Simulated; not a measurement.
Terminations of the (0001) surface of hcp Re, measured from the surface 'clean 1x1'. Atoms come from or go to: Au: fcc Au, Ga: alpha gallium, Mg: hcp Mg, Mn: fcc-type Mn, layered antiferromagnet, Os: hcp Os, Pt: fcc Pt, Re: hcp Re, Rh: fcc Rh, Ta: bcc Ta, Ti: hcp Ti, W: bcc W. ΔE is the energy of forming the row's surface from that one (negative: more stable at these reservoirs); the vacuum level's shift is aligned on the shared bottom. No zero-point or thermal terms. These are constructed structures in small cells; real faces may alloy, dewet or reconstruct in larger ones, and not all known structures of the face are among them. Slabs of about 11 Å with all that they carry, Fermi-Dirac smearing of 0.1 eV. Bottom of the slabs: a bare face, its two planes held. Relaxed from the named starts with such symmetry as they have, on meshes of like density; energies extrapolated to zero smearing; no spin-orbit coupling, no U. Spin-polarised runs, if any, are marked in brackets, and their order is one that fits the cell; the others ran without spin. A dash marks a value that is undefined for that row (no clear gap, or no work function of a gapped slab) or was not read reliably on its mesh.

Calculation: PBE (plane waves to 420 eV, PAW).

```tsv
surface	atoms added per 1x1	ΔE per 1x1 (eV)	shift of the vacuum level (eV)	work function (eV)
a layer of Rh in place of the second plane	-1 Re, +1 Rh	-0.01	0.48	5.41
a pseudomorphic layer of Os in the host's stacking	+1 Os	-0.14	-0.06	4.81
top plane shifted to the other hollow	none	0.07	0.17	5.06
a pseudomorphic layer of Au in the host's stacking	+1 Au	…	0.22	5.12
a layer of Mg in place of the second plane	+1 Mg, -1 Re	0.82	0.79	5.67
a layer of Mn in place of the second plane [spin start, no net moment]	+1 Mn, -1 Re	0.28	0.03	4.93
a pseudomorphic layer of Ga in the host's stacking	+1 Ga	…	-0.70	4.19
a layer of Pt in place of the second plane	+1 Pt, -1 Re	0.15	0.68	5.61
a layer of W in place of the second plane	-1 Re, +1 W	…	0.11	4.98
a layer of Os in place of the second plane	+1 Os, -1 Re	-0.05	0.16	5.07
a pseudomorphic layer of Ti in the host's stacking	+1 Ti	-0.09	-0.47	4.43
a pseudomorphic layer of Ta in the host's stacking	+1 Ta	…	0.13	5.03
```

What belongs in the gaps?


- a pseudomorphic layer of Au in the host's stacking, ΔE per 1x1 (eV): -0.43
- a pseudomorphic layer of Ga in the host's stacking, ΔE per 1x1 (eV): -0.72
- a layer of W in place of the second plane, ΔE per 1x1 (eV): 0.59
- a pseudomorphic layer of Ta in the host's stacking, ΔE per 1x1 (eV): 0.19
